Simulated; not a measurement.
## CsPbBr3, pressure series

Consider CsPbBr$_{3}$ in the cubic perovskite structure (space group Pm-3m, No. 221).

```yaml
crystal:
  lattice:
    - [5.87207, 0.00000, 0.00000]
    - [0.00000, 5.87207, 0.00000]
    - [0.00000, 0.00000, 5.87207]
  atoms:
    - { symbol: Cs, position: [0.00000, 0.00000, 0.00000] }
    - { symbol: Pb, position: [0.50000, 0.50000, 0.50000] }
    - { symbol: Br, position: [0.00000, 0.50000, 0.50000] }
    - { symbol: Br, position: [0.50000, 0.50000, 0.00000] }
    - { symbol: Br, position: [0.50000, 0.00000, 0.50000] }
```

Cell and atoms are relaxed at each pressure.

Levels (PAW): PBEsol (420 eV, without spin-orbit coupling); r2SCAN (500 eV, without spin-orbit coupling).

Band gaps by level, all at the geometries relaxed with PBEsol:

| case | PBEsol | r2SCAN |
|---|---|---|
| base | 1.43 eV | 1.89 eV |
| pressure −2 GPa | 1.86 eV | 2.35 eV |
| pressure −1 GPa | 1.63 eV | 2.11 eV |
| pressure 1.8 GPa | 1.11 eV | 1.55 eV |
| pressure 4.2 GPa | 0.73 eV | 1.15 eV |
| pressure 9 GPa | 0.11 eV | 0.48 eV |
| pressure 30 GPa | zero | zero |
| pressure 60 GPa | zero | zero |

Single points use the geometry relaxed with PBEsol. A case with no gap was solved on a k-mesh chosen for an insulator, which is coarse for it. Spin-orbit coupling, missing from the scalar runs, can matter with Pb. Load acts through the strain it causes; cell and atoms are relaxed under it. No phonon test of stability was made. Competing high-pressure phases were not computed. The final runs are not spin-polarised. Many cubic perovskites are stable only at high temperature; tilts and polar distortions were not tested. This is not the structure that CsPbBr3 has at room temperature and ambient pressure. The zero or small gap of CsPbBr3 under pressure 9 GPa, CsPbBr3 under pressure 30 GPa and CsPbBr3 under pressure 60 GPa can change with the level of theory.
